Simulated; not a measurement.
Adsorption energy and surface dipole of O on the 1x1 (10-10) surface of wurtzite AlN (cut with top plane Al + N), one in a 2x1 cell, started at the site 'top N', worked from the runs' numbers; total energies count from the potentials' own zero.

Level of theory: PBE (plane waves to 420 eV, PAW).

Model: 33-atom slab, 8.9 Å thick at the start under the adsorbate (thin: gaps and levels are the slab's own), 3x4x1 mesh, Fermi-Dirac 0.01 eV, dipole correction, 16 atoms held, the rest relaxed; start symmetry kept, larger cells not searched; spin-polarised, no spin-orbit, no U, no dispersion correction. The starting moment vanished. The O left the top site, sliding 0.77 Å sideways, and ended bridging a surface N (1.55 Å away) and an Al (1.755 Å); the results are for this bridging state.

```tsv
quantity	value
slab with the adsorbate	-15345.616 eV
clean slab, same cell and mesh	-14779.726 eV
reference, ½ O2(g)	-564.968 eV
area of the cell	31.42 Å²
change of the step from the bottom to the top vacuum level	1.222 eV
```

**Question.** What is the adsorption energy against this reference?

**Answer.** E(slab + adsorbate) − E(slab) − E(reference) = -0.92 eV, so in this state the adsorbate is more stable than in the reference, at a coverage of 3.18 a nm².

**Question.** What dipole does adsorption add to the slab along the outward normal (Helmholtz relation, ε₀ = 0.005526 e/(V·Å))?

**Answer.** p = −ε₀·A·ΔV = -0.212 e·Å = -1.02 D; its negative end points to the vacuum, which raises the vacuum level.
